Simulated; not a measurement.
The parent structure is HfO$_{2}$ in the fluorite structure (space group Fm-3m, No. 225; a = 5.098 Å). Axes: x, y, z lie along the cube axes.

It is then changed as follows: biaxial strain +0.34 %, plane normal [001], relaxed out of plane (Cartesian); in-plane vectors clamped, the third vector and the atoms free.

Levels (PAW, earlier PAW set): PBE (420 eV, no spin-orbit coupling); r2SCAN (500 eV, scalar-relativistic without spin-orbit coupling); HSE06 (420 eV, scalar-relativistic without spin-orbit coupling); PBE+SOC (600 eV, spin-orbit coupling included).

One geometry, relaxed with PBE, under each level:

| level | band gap | lowest conduction level above the VBM at special points | electron mass | hole mass | pressure |
|---|---|---|---|---|---|
| PBE | 3.70 eV | M 3.70 eV; X 3.70 eV; Γ 3.78 eV; S 4.20 eV | 1.2 mₑ along k, 0.75 mₑ across (at M) | – | -1.36 GPa |
| r2SCAN | 4.19 eV | M 4.19 eV; X 4.19 eV; Γ 4.29 eV; S 4.67 eV | 1.2 mₑ along k, 0.78 mₑ across (at M) | 0.29 mₑ along k, 2.9 mₑ across (at M) | -7.34 GPa |
| HSE06 | ___ | ___ | – | – | – |
| PBE+SOC | 3.71 eV | M 3.71 eV; X 3.71 eV; Γ 3.79 eV; S 4.20 eV | 1.2 mₑ along k, 0.76 mₑ across (at M) | – | – |

### Question
Give the withheld HSE06 results.

### Answer

- HSE06, band gap: 5.29 eV
- HSE06, lowest conduction level above the VBM at special points: M 5.29 eV; X 5.29 eV; Γ 5.44 eV

Single points use the geometry relaxed with PBE. Their cutoffs differ, which shifts pressures a little. HSE06 was sampled on its mesh, a few special points and the semilocal edge points, so its gap is an upper bound. Differences between runs with and without spin-orbit coupling are approximate. With Hf present, leaving out spin-orbit coupling can change the band edges. Effective masses come from finite differences of ±0.01 Å⁻¹. Along k means along the line from Γ to the band edge. No phonon test of stability was made. This is not the structure that HfO2 has at room temperature and ambient pressure. k-point labels follow each cell's own Brillouin zone.
